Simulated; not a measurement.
TeO₂ (Pbca, No. 61; start mp-2125; structure not from a measured cell) was calculated with r²SCAN (PAW).

Settings: plane-wave cutoff 500 eV, 8×8×4 k mesh (along the axes of the cell as run), Fermi–Dirac smearing 0.05 eV, scalar-relativistic PAW data made under PBE.

Cell (relaxed at this level):

```
CELL_PARAMETERS angstrom
      5.50200     0.00000     0.00000
      0.00000     5.61543     0.00000
      0.00000     0.00000    12.37068
ATOMIC_POSITIONS crystal
  Te 0.52632 0.12019 0.38439
  Te 0.47368 0.87981 0.61561
  Te 0.97368 0.87981 0.88439
  Te 0.02632 0.12019 0.11561
  Te 0.02632 0.37981 0.61561
  Te 0.97368 0.62019 0.38439
  Te 0.47368 0.62019 0.11561
  Te 0.52632 0.37981 0.88439
  O  0.71881 0.41437 0.33608
  O  0.28119 0.58563 0.66392
  O  0.78119 0.58563 0.83608
  O  0.21881 0.41437 0.16392
  O  0.21881 0.08563 0.66392
  O  0.78119 0.91437 0.33608
  O  0.28119 0.91437 0.16392
  O  0.71881 0.08563 0.83608
  O  0.36399 0.66933 0.97159
  O  0.63601 0.33067 0.02841
  O  0.13601 0.33067 0.47159
  O  0.86399 0.66933 0.52841
  O  0.86399 0.83067 0.02841
  O  0.13601 0.16933 0.97159
  O  0.63601 0.16933 0.52841
  O  0.36399 0.83067 0.47159
```

Problem. Estimate the band gap that the calculation returns.

Solution. 
* **band gap**: 2.70 eV (on the SCF k mesh)

Note: the relaxation could not lower the start's symmetry, so the cell can be a saddle point above a distorted one.

Spin–orbit coupling is not included.

The computed numbers hold no vibrational or temperature effects.

A start named mp-… is a Materials Project structure, which need not be a measured phase.

The program is a code for electronic structure.
